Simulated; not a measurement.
Consider the surface energy of the Al(111) slab, the mean of its two faces. Reaction: 16 Al (fcc) → cell A.

Cell A: a slab of Al (fcc, Fm-3m) cut along (111), 16 atoms, hexagonal cell of 2.86 Å (7.1 Å²), symmetry P-3m1, 35.0 Å thick under 16 Å of vacuum, in-plane vectors held at the crystal's; planes from bottom to top: Al × 16; all atoms within 0.5 Å of the crystal's sites, so no reconstruction; spin state with PBE: run without spin, k-point mesh 18×18×1.
```
Al
1.0
    2.85750     0.00000     0.00000
    1.42875     2.47466     0.00000
    0.00000     0.00000    50.99705
Al
16
Direct
  0.00000   0.00000   0.15705
  0.33333   0.33333   0.20325
  0.66667   0.66667   0.24877
  0.00000   0.00000   0.29457
  0.33333   0.33333   0.34029
  0.66667   0.66667   0.38589
  0.00000   0.00000   0.43154
  0.33333   0.33333   0.47721
  0.66667   0.66667   0.52279
  0.00000   0.00000   0.56846
  0.33333   0.33333   0.61411
  0.66667   0.66667   0.65971
  0.00000   0.00000   0.70543
  0.33333   0.33333   0.75123
  0.66667   0.66667   0.79675
  0.00000   0.00000   0.84295
```

Reference: Al (fcc, Fm-3m), 1 atom in the cell, a perfect crystal on lattice vectors that match the other cells', k-point mesh 18×18×20 on the run's own vectors.

Plane-wave PAW calculations with the program, its default PAW set, cutoff 420 eV, 500 eV for r2SCAN. The structures are at rest with PBE, within the held lattices; other levels are single points on them. Neutral cells; Fermi-Dirac smearing of at most 0.10 eV in the solids, energies taken to zero width. The lattices are those relaxed with PBE, so at other levels the solids can be strained, which adds to the spread. A dispersion term (D3(BJ), or D4 for r2SCAN) was computed beside these levels and is taken off wherever the name lacks it. Nuclei at rest; no vibrational terms. No structure search was made; lower ones may exist. Values are for these cell sizes.

What is the computed value (r2SCAN)?

0.89 J/m², for 16 Al (fcc) → cell A.

List the value at PBE+D3(BJ) and r2SCAN+D4 and say how far these three levels part.


```tsv
Level	value (J/m²)	less r2SCAN
PBE+D3(BJ)	1.16	0.27
r2SCAN+D4	1.04	0.15
```

These three levels span 0.27 J/m², from r2SCAN (0.89) to PBE+D3(BJ) (1.16).
